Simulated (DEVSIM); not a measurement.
Device: Pt/ZrO2/p-Si capacitor, at 300 K.

Layer 1 from the left is ZrO2, thickness (nm) 3.20. Layer 2 from the left is Si, thickness (nm) 1100, Na (cm⁻³) 2.7e17.

Metal gate on the left, work function 5.6 eV. Fixed charge at the semiconductor interface -1.8e10 cm⁻² (in units of +e); no interface traps.

This is a model device: material constants are rounded textbook-type values typed into the input, and sizes, dopings and lifetimes were drawn at random. Values at 300 K.

ZrO2: gap (eV) 5.7, affinity (eV) 2.6, permittivity 25. Si: gap (eV) 1.124, affinity (eV) 4.05, permittivity 11.7, Nc (cm⁻³) 2.86e19, Nv (cm⁻³) 3.1e19.

Simulated with DEVSIM: 1D Poisson equation in equilibrium, Boltzmann statistics, complete ionisation; no quantum confinement or tunnelling. Metal contacts follow the ideal Schottky-Mott rule: no Fermi-level pinning, no interface dipoles.

**Question.** What does the simulation give for the flat-band voltage, the minimum of the low-frequency capacitance?

**Answer.** flat-band voltage 0.55 V; minimum of the low-frequency capacitance 0.176 μF/cm².
